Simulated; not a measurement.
A structure of (MgO)6/(GaN)6 rock salt (001) superlattice on MgO (GaN held in this type, which need not be the stable form) off equilibrium:

```
CELL_PARAMETERS angstrom
      3.00776     0.00000     0.00000
      0.00000     3.00776     0.00000
      0.00000     0.00000    25.62374
ATOMIC_POSITIONS crystal
  Mg 0.00000 0.00000 0.00000
  O  0.50000 0.50000 0.00000
  Mg 0.50000 0.50000 0.08300
  O  0.00000 0.00000 0.08300
  Mg 0.00000 0.00000 0.16600
  O  0.50000 0.50000 0.16600
  Mg 0.50000 0.50000 0.24900
  O  0.00000 0.00000 0.24900
  Mg 0.00000 0.00000 0.33201
  O  0.50000 0.50000 0.33201
  Mg 0.50000 0.50000 0.41501
  O  0.00000 0.00000 0.41501
  Ga 0.00000 0.00000 0.49834
  N  0.50000 0.50000 0.49834
  Ga 0.50000 0.50000 0.58201
  N  0.00000 0.00000 0.58201
  Ga 0.00000 0.00000 0.66567
  N  0.50000 0.50000 0.66567
  Ga 0.50000 0.50000 0.74934
  N  0.00000 0.00000 0.74934
  Ga 0.00000 0.00000 0.83300
  N  0.50000 0.50000 0.83300
  Ga 0.50000 0.50000 0.91667
  N  0.00000 0.00000 0.91667
```

Computed with PBE (plane waves to 420 eV, PAW). No spin–orbit coupling. Its k-point mesh 8×8×1, Fermi–Dirac width 0.01 eV.

**Question.** What forces act on the atoms (eV/Å, in the order given), and what is the pressure?

**Answer.** 
```json
[
 {"atom": "Mg1", "Fx": "0.000", "Fy": "0.000", "Fz": "-0.104"},
 {"atom": "O2", "Fx": "0.000", "Fy": "0.000", "Fz": "0.459"},
 {"atom": "Mg3", "Fx": "0.000", "Fy": "0.000", "Fz": "0.043"},
 {"atom": "O4", "Fx": "0.000", "Fy": "0.000", "Fz": "0.020"},
 {"atom": "Mg5", "Fx": "0.000", "Fy": "0.000", "Fz": "0.001"},
 {"atom": "O6", "Fx": "0.000", "Fy": "0.000", "Fz": "-0.001"},
 {"atom": "Mg7", "Fx": "0.000", "Fy": "0.000", "Fz": "-0.001"},
 {"atom": "O8", "Fx": "0.000", "Fy": "0.000", "Fz": "0.001"},
 {"atom": "Mg9", "Fx": "0.000", "Fy": "0.000", "Fz": "-0.043"},
 {"atom": "O10", "Fx": "0.000", "Fy": "0.000", "Fz": "-0.020"},
 {"atom": "Mg11", "Fx": "0.000", "Fy": "0.000", "Fz": "0.104"},
 {"atom": "O12", "Fx": "0.000", "Fy": "0.000", "Fz": "-0.459"},
 {"atom": "Ga13", "Fx": "0.000", "Fy": "0.000", "Fz": "0.530"},
 {"atom": "N14", "Fx": "0.000", "Fy": "0.000", "Fz": "0.109"},
 {"atom": "Ga15", "Fx": "0.000", "Fy": "0.000", "Fz": "-0.138"},
 {"atom": "N16", "Fx": "0.000", "Fy": "0.000", "Fz": "-0.074"},
 {"atom": "Ga17", "Fx": "0.000", "Fy": "0.000", "Fz": "0.010"},
 {"atom": "N18", "Fx": "0.000", "Fy": "0.000", "Fz": "0.012"},
 {"atom": "Ga19", "Fx": "0.000", "Fy": "0.000", "Fz": "-0.010"},
 {"atom": "N20", "Fx": "0.000", "Fy": "0.000", "Fz": "-0.012"},
 {"atom": "Ga21", "Fx": "0.000", "Fy": "0.000", "Fz": "0.138"},
 {"atom": "N22", "Fx": "0.000", "Fy": "0.000", "Fz": "0.074"},
 {"atom": "Ga23", "Fx": "0.000", "Fy": "0.000", "Fz": "-0.530"},
 {"atom": "N24", "Fx": "0.000", "Fy": "0.000", "Fz": "-0.109"}
]
```

Pressure: 0.43 GPa.
